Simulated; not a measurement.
For L1₂ (Cu3Au-type) Pt3Co, revPBE (PAW) gives:

```
Item                                     Value
------------------------------  --------------
equilibrium lattice constant a         3.904 Å
bulk modulus B0                        213 GPa
cohesive energy                   4.91 eV/atom
enthalpy of formation           -0.069 eV/atom
```

Question: What does r²SCAN-D4 (plane waves, PAW) give for the same quantities?

Answer: 
- lattice constant a: 3.860 Å (shrinks by 1.1 %)
- bulk modulus: 249 GPa (grows by 17 %)
- cohesive energy: 5.80 eV/atom (rises by 0.89 eV/atom)
- formation enthalpy: -0.137 eV/atom (moves by -0.068 eV/atom)

Changes are worked out from the printed values.

Unless a cell is named, each level is at its own relaxed cell (revPBE 14.88, r²SCAN-D4 14.38 Å³/atom).

Levels without +SOC leave out spin–orbit coupling, which shifts energies and cells of such heavy elements.

Spin-polarised runs: revPBE (parallel moments), r²SCAN-D4 (parallel moments).

Cohesive energies are taken against free atoms. The Pt atom has two unpaired electrons in revPBE but none in r²SCAN-D4, whereas the real atom's ground state is a triplet. The change in cohesive energy therefore also holds this change of the atom's state.

The program's density-functional and Hartree–Fock values are scalar-relativistic unless marked +SOC, with PAW data made under PBE.
